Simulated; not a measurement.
Base system: InSe in the beta-GaS type structure (space group P6_3/mmc, No. 194; layered, stacked along the Cartesian z axis).

```xyz
8
Lattice="4.0166 0.0000 0.0000 -2.0083 3.4785 0.0000 0.0000 0.0000 16.9326" Properties=species:S:1:pos:R:3 pbc="T T T"
In     0.0000     2.3190    11.3066
In     2.0083     1.1595     2.8403
In     2.0083     1.1595     5.6260
In     0.0000     2.3190    14.0923
Se     0.0000     2.3190     1.5715
Se     2.0083     1.1595    10.0378
Se     2.0083     1.1595    15.3611
Se     0.0000     2.3190     6.8948
```

Levels (PAW): r2SCAN+rVV10 (500 eV, scalar-relativistic without spin-orbit coupling); HSE06 (420 eV, scalar-relativistic without spin-orbit coupling).

Its gap is 0.85 eV with r2SCAN+rVV10 and 1.20 eV with HSE06.

Modification: the layers are restacked (one layer a cell, next layer not shifted, start P-6m2; a/√3 is a third of the long diagonal of a hexagonal layer's cell, and shifts in brackets are in units of the in-plane vectors) and relaxed.

With r2SCAN+rVV10 the gap becomes 1.26 eV.

If the HSE06 correction stayed the same, what would the HSE06 gap be, and what does the HSE06 run give?

A rigid correction of +0.35 eV gives 1.61 eV. The HSE06 run gives 1.64 eV, so the two effects roughly add.

Single points use the geometry relaxed with r2SCAN+rVV10. The hybrid gap comes from the SCF mesh plus the semilocal run's edge points and a few special points and is an upper bound. No phonon test of stability was made.
